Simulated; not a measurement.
**A computed series for Pt: alloy series**

Take Pt in the fcc (Cu type) structure (space group Fm-3m, No. 225; a = 3.940 Å) as the base.

The other end (x = 1) is Ir in the fcc (Cu type) structure (space group Fm-3m, No. 225): 14.20 Å³/atom, gap zero.

Ir replaces a fraction x of Pt; each row is one arrangement (x, atoms in the cell, starting space group or random), fully relaxed.

The values are results of r2SCAN (plane waves to 500 eV, PAW, no SOC), not measurements.

Notes on the quantities. mixing energy: to 0.01 eV only: unlike meshes or grids; deviation of the volume from the linear: Vegard-type) interpolation.

```csv
case,density,mixing energy,deviation of the volume from the linear
base,21.18 g/cm³,–,–
"x(Ir) = 0.25, 4 atoms, Pm-3m",21.50 g/cm³,+0.09 eV/atom,-0.1 %
"x(Ir) = 0.333, 3 atoms, I4/mmm",21.58 g/cm³,+0.08 eV/atom,+0.1 %
"x(Ir) = 0.333, 3 atoms, Immm",21.61 g/cm³,+0.10 eV/atom,-0.1 %
"x(Ir) = 0.5, 2 atoms, R-3m",21.83 g/cm³,+0.09 eV/atom,-0.1 %
"x(Ir) = 0.5, 4 atoms, Pmmn",21.82 g/cm³,+0.05 eV/atom,-0.1 %
"x(Ir) = 0.5, 4 atoms, C2/m",21.81 g/cm³,?,?
"x(Ir) = 0.75, 4 atoms, Cmmm",22.15 g/cm³,+0.08 eV/atom,-0.1 %
```

### Question
Fill in the withheld entries from the trend.

### Answer

- x(Ir) = 0.5, 4 atoms, C2/m, mixing energy: +0.07 eV/atom
- x(Ir) = 0.5, 4 atoms, C2/m, deviation of the volume from the linear: 0.0 %

Each cell is one ordered arrangement of few atoms, which overstates ordering effects compared with a random alloy. Stability against distortions was not tested. The final runs are not spin-polarised. An odd electron count without spin: IrPt3, IrPt2, IrPt and Ir3Pt. IrPt2 has a high density of states at the Fermi level and may be magnetic at this level.

The program is a code for electronic structure.
